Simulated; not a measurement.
Bond-angle distributions (per cent of the angles at each element, bins of 10° from 50° up; the few smaller angles at Mo, in Mo-Mo-N triangles, aren't listed) of a relaxed model of amorphous Mo₃₀N₁₅ at 8.89 g/cm³. Computed with PBE, scalar-relativistic without spin-orbit coupling (plane waves to 420 eV, PAW). The usual formal charges leave 135 electrons over, and the cell is metallic: bands cross the Fermi energy.

It comes from a melt-quench run on a machine-learned potential (CHGNet), relaxed afterwards by DFT. N atoms were pushed apart under 1.9 Å during the dynamics, to hinder bonds among them. The hot cell started wider than the set density and was brought back towards it in steps. It is the lowest in DFT energy of 2 quenches. It is a model cell: composition and starting density were chosen by hand, and all elements were melted together. No dispersion term was used. Its density started from a set value of 9.69 and ended at 8.89 g/cm³. The simulated quench (nominally 380 K/ps over its main leg) is rapid and tends to freeze in more defects than a deposited or slowly cooled glass has. A cell of this size samples the disorder only roughly. Volume and shape were free in the relaxation. Stress components on the final sampling reach 0.6 GPa. On a 2×2×2 Γ-centred mesh force components of up to 0.50 eV/Å stay, since the relaxation ran on one k-point at (1/4, 1/4, 1/4).

Neighbours within Mo-Mo 3.04 Å, Mo-N 2.50 Å, N-N 1.70 Å count as bonded. Two cations that share two anions don't count as bonded, nor two that share one unless they lie closer than Mo-Mo 2.95 Å.

```
angle (°)  at Mo  at N
---------  -----  ----
50-60          8     0
60-70         12     0
70-80          5     8
80-90         10    37
90-100        10    18
100-110       12     9
110-120       10     5
120-130        9     1
130-140        6     4
140-150        6     4
150-160        4     4
160-170        2     7
170-180        1     4
```

They go with these counts of neighbours within the cut-offs, cation contacts included: Mo mean 8.6, most often 8; N mean 5.3, most often 5.
